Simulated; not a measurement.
Reference: RuAs2 (Pnnm), PBEsol, rigid bands (plane waves, PAW, scalar-relativistic); geometry: cell and atoms relaxed with PBEsol.

```yaml
crystal:
  lattice:
    - [5.42653, 0.00000, 0.00000]
    - [0.00000, 6.16631, 0.00000]
    - [0.00000, 0.00000, 2.96589]
  atoms:
    - { symbol: As, position: [0.32932, 0.86498, 0.50000] }
    - { symbol: As, position: [0.67068, 0.13502, 0.50000] }
    - { symbol: As, position: [0.82932, 0.63502, 0.00000] }
    - { symbol: As, position: [0.17068, 0.36498, 0.00000] }
    - { symbol: Ru, position: [0.50000, 0.50000, 0.50000] }
    - { symbol: Ru, position: [0.00000, 0.00000, 0.00000] }
```

* **band gap**: 0.44 eV
* **electron conductivity mass**: 0.77 mₑ
* **Seebeck coefficient, n-type 1e19 cm⁻³**: -355 μV/K

Q: Replace As by P on the same sites and relax. What happens?

A: RuP₂ (Pnnm): volume per atom 16.5 to 14.3 Å³; band gap rises slightly (0.439 eV to 0.464 eV); electron conductivity mass falls (0.77 mₑ to 0.71 mₑ); Seebeck coefficient, n-type 1e19 cm⁻³ falls in size (-355 μV/K to -334 μV/K).

Moves up to 5 % count as about the same. Masses are for dilute carriers at 300 K, harmonic means over directions unless an axis is named. Seebeck coefficients are for the stated density at 300 K, with one relaxation time for all states and whether or not that doping can be reached. Spin-orbit coupling is left out.

Formula and space group known from diffraction (Crystallography Open Database), not checked to be the room-temperature form: RuAs2 (Pnnm), RuP2 (Pnnm).
